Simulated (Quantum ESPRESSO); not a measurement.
Worked example: zone-centre phonon calculation of Sr3SbP (P1, 5 atoms in the cell) in Quantum ESPRESSO.

Level of theory: LDA (PZ), GBRV 1.5 ultrasoft (LDA) pseudopotentials (plane waves; Quantum ESPRESSO 7.5).

```yaml
crystal:
  lattice:
    - [5.74000, 0.00000, 0.00000]
    - [0.00000, 5.74000, 0.00000]
    - [0.00000, 0.00000, 5.74000]
  atoms:
    - { symbol: Sr, position: [0.99949, 0.50016, 0.49094] }
    - { symbol: Sr, position: [0.50225, 0.00147, 0.49863] }
    - { symbol: Sr, position: [0.50336, 0.50169, 0.00332] }
    - { symbol: Sb, position: [0.99606, 0.99676, 0.00628] }
    - { symbol: P, position: [0.49884, 0.49992, 0.50083] }
```

Reference input (self-consistent single point, DFT, PBEsol, plane waves, GBRV 1.5 ultrasoft (PBESOL) pseudopotentials): ecutwfc = 40 Ry; ecutrho = 200 Ry; occupations = smearing; smearing = gauss; degauss = 0.0036749 Ry; potentials = {Sr: sr_pbesol_v1.uspp.F.UPF, Sb: sb_pbesol_v1.4.uspp.F.UPF, P: p_pbesol_v1.5.uspp.F.UPF}; K_POINTS = automatic 3 3 3 0 0 0; conv_thr = 1e-10 Ry. This run's input differs from it in these lines:

```diff
@@ -22,5 +22,5 @@
 ATOMIC_SPECIES
-Sr    87.6200  sr_pbesol_v1.uspp.F.UPF
-Sb   121.7600  sb_pbesol_v1.4.uspp.F.UPF
-P     30.9738  p_pbesol_v1.5.uspp.F.UPF
+Sr    87.6200  sr_lda_v1.uspp.F.UPF
+Sb   121.7600  sb_lda_v1.4.uspp.F.UPF
+P     30.9738  p_lda_v1.5.uspp.F.UPF
 ATOMIC_POSITIONS bohr
@@ -32,3 +32,3 @@
 K_POINTS automatic
-3 3 3  0 0 0
+1 1 1  0 0 0
 CELL_PARAMETERS angstrom
```

Step 2 (ph.x):

```fortran
phonons at the zone centre
&inputph
   prefix = 'pwscf'
   outdir = './out'
   tr2_ph = 1.0d-14
   fildyn = 'dyn.G'
/
0.0 0.0 0.0
```

Output (repeated stretches shortened):

Output of step 1:

```
     Self-consistent Calculation

     iteration #  1     ecut=    40.00 Ry     beta= 0.70

     negative rho (up, down):  1.891E-01 0.000E+00

     total energy              =    -409.80365286 Ry
     estimated scf accuracy    <       1.46938914 Ry

     iteration #  2     ecut=    40.00 Ry     beta= 0.70

     negative rho (up, down):  1.919E-01 0.000E+00

     total energy              =    -409.88378896 Ry
     estimated scf accuracy    <       3.04056957 Ry

     iteration #  3     ecut=    40.00 Ry     beta= 0.70

     negative rho (up, down):  1.943E-01 0.000E+00

     total energy              =    -410.28924904 Ry
     estimated scf accuracy    <       0.22888320 Ry

   [... 24 blocks of this kind left out ...]

     iteration # 28     ecut=    40.00 Ry     beta= 0.70

     negative rho (up, down):  1.981E-01 0.000E+00

     total energy              =    -410.32205395 Ry
     estimated scf accuracy    <          5.2E-10 Ry

     iteration # 29     ecut=    40.00 Ry     beta= 0.70

     negative rho (up, down):  1.981E-01 0.000E+00
     End of self-consistent calculation

     the Fermi energy is     6.3064 ev

!    total energy              =    -410.32205395 Ry
     estimated scf accuracy    <          3.0E-11 Ry
     smearing contrib. (-TS)   =      -0.00567283 Ry
     internal energy E=F+TS    =    -410.31638112 Ry

     convergence has been achieved in  29 iterations

     negative rho (up, down):  1.981E-01 0.000E+00

     Forces acting on atoms (cartesian axes, Ry/au):

     atom    1 type  1   force =     0.01000719    0.00768351   -0.02813216
     atom    2 type  1   force =     0.01419888    0.00567717   -0.01566832
     atom    3 type  1   force =     0.01599534    0.01029063   -0.01732880
     atom    4 type  2   force =    -0.02582294   -0.01893488    0.03937969
     atom    5 type  3   force =    -0.01437847   -0.00471643    0.02174959

     Total force =     0.073281     Total SCF correction =     0.000008

     negative rho (up, down):  1.981E-01 0.000E+00
          total   stress  (Ry/bohr**3)                   (kbar)     P=      126.36
   0.00085807   0.00000128  -0.00000376          126.23        0.19       -0.55
   0.00000128   0.00085705  -0.00000215            0.19      126.08       -0.32
  -0.00000376  -0.00000215   0.00086178           -0.55       -0.32      126.77

   JOB DONE.
```

Output of step 2:

```
     Reading xml data from directory:

     ./out/pwscf.save/

     G-vector sticks info
     --------------------
     sticks:   dense  smooth     PW     G-vecs:    dense   smooth      PW
     Sum        1885    1481    373                61205    43507    5449

     negative rho (up, down):  1.981E-01 0.000E+00
     Reading collected, re-writing distributed wavefunctions in ./out/

     Number and degeneracy of irreps per q-point
       N         xq(1)         xq(2)         xq(3)   N irreps
       1   0.000000000   0.000000000   0.000000000      15
     No degeneracy

     Calculation of q =    0.0000000   0.0000000   0.0000000

     phonons at the zone centre

     bravais-lattice index     =            0
     lattice parameter (alat)  =      10.8470  a.u.
     unit-cell volume          =    1276.2398 (a.u.)^3
     number of atoms/cell      =            5
     number of atomic types    =            3
     kinetic-energy cut-off    =      40.0000  Ry
     charge density cut-off    =     200.0000  Ry
     convergence threshold     =      1.0E-14
     beta                      =       0.7000
     number of iterations used =            4
     Exchange-correlation= PZ
                           (   1   1   0   0   0   0   0)

     crystal axes: (cart. coord. in units of alat)
               a(1) = (  1.0000  0.0000  0.0000 )
               a(2) = (  0.0000  1.0000  0.0000 )
               a(3) = (  0.0000  0.0000  1.0000 )

     reciprocal axes: (cart. coord. in units 2 pi/alat)
               b(1) = (  1.0000  0.0000  0.0000 )
               b(2) = (  0.0000  1.0000  0.0000 )
               b(3) = (  0.0000  0.0000  1.0000 )

     Atoms inside the unit cell:

     Cartesian axes

     site n.  atom      mass           positions (alat units)
        1  Sr     87.6200   tau(    1) = (   -0.00051    0.50016    0.49094  )
        2  Sr     87.6200   tau(    2) = (    0.50225    0.00147    0.49863  )
        3  Sr     87.6200   tau(    3) = (    0.50336    0.50169    0.00332  )
        4  Sb    121.7600   tau(    4) = (   -0.00394   -0.00324    0.00628  )
        5  P      30.9738   tau(    5) = (    0.49884    0.49992    0.50083  )

      2 Sym.Ops. (with q -> -q+G )

     G cutoff =  596.0625  (  61205 G-vectors)     FFT grid: ( 50, 50, 50)

     number of k points=     1  Gaussian smearing, width (Ry)=  0.0037
                       cart. coord. in units 2pi/alat
        k(    1) = (   0.0000000   0.0000000   0.0000000), wk =   2.0000000

     ./sr_lda_v1.uspp.F.UPF
     Pseudo is Ultrasoft + core correction, Zval = 10.0
     Using radial grid of  883 points,  6 beta functions with:
     Q(r) pseudized with  6 coefficients,  rinner =    1.400   1.400   1.400
                                                       1.400   1.400

     ./sb_lda_v1.4.uspp.F.UPF
     Pseudo is Ultrasoft + core correction, Zval = 15.0
     Using radial grid of  891 points,  6 beta functions with:
     Q(r) pseudized with  8 coefficients,  rinner =    1.350   1.350   1.350
                                                       1.350   1.350

     ./p_lda_v1.5.uspp.F.UPF
     Pseudo is Ultrasoft + core correction, Zval =  5.0
     Using radial grid of  903 points,  6 beta functions with:
     Q(r) pseudized with  8 coefficients,  rinner =    1.300   1.300   1.300
                                                       1.300   1.300

     Mode symmetry, C_1 (1)     point group:

     k=gamma and q=gamma tricks are used

     Atomic displacements:
     There are   15 irreducible representations

     Representation     1      1 modes -  To be done

     Representation     2      1 modes -  To be done

     Representation     3      1 modes -  To be done

     Representation     4      1 modes -  To be done

     Representation     5      1 modes -  To be done

     Representation     6      1 modes -  To be done

     Representation     7      1 modes -  To be done

     Representation     8      1 modes -  To be done

     Representation     9      1 modes -  To be done

     Representation    10      1 modes -  To be done

     Representation    11      1 modes -  To be done

     Representation    12      1 modes -  To be done

     Representation    13      1 modes -  To be done

     Representation    14      1 modes -  To be done

     Representation    15      1 modes -  To be done

     Alpha used in Ewald sum =   1.8000

     negative rho (up, down):  1.981E-01 0.000E+00

     Representation #   1 mode #   1

     Self-consistent Calculation

      iter #   1   av.it.:   7.0
      thresh= 1.000E-02 alpha_mix =  0.700 |ddv_scf|^2 =  6.090E-06

      iter #   2   av.it.:  15.0
      thresh= 2.468E-04 alpha_mix =  0.700 |ddv_scf|^2 =  2.484E-05

   [... 147 blocks of this kind left out ...]

      iter # 150   av.it.:  13.0
      thresh= 4.731E-05 alpha_mix =  0.700 |ddv_scf|^2 =  2.575E-07

     End of self-consistent calculation

     No convergence has been achieved
   JOB DONE.
STOP 1
```

The run ended unconverged in the step ph.x. The Γ point alone is also far too coarse a k-mesh for this five-atom cell, so the forces and pressure of step 1 aren't physical results: the pressure is 12.6 GPa here, against -1.3 GPa in the reference run (PBEsol, 3 × 3 × 3 mesh). 

The starting cell comes from a database of computed structures (which also holds hypothetical and non-ambient phases and stackings), without a prior relaxation at this level. Its atoms were displaced at random from the sites of space group no. 221.
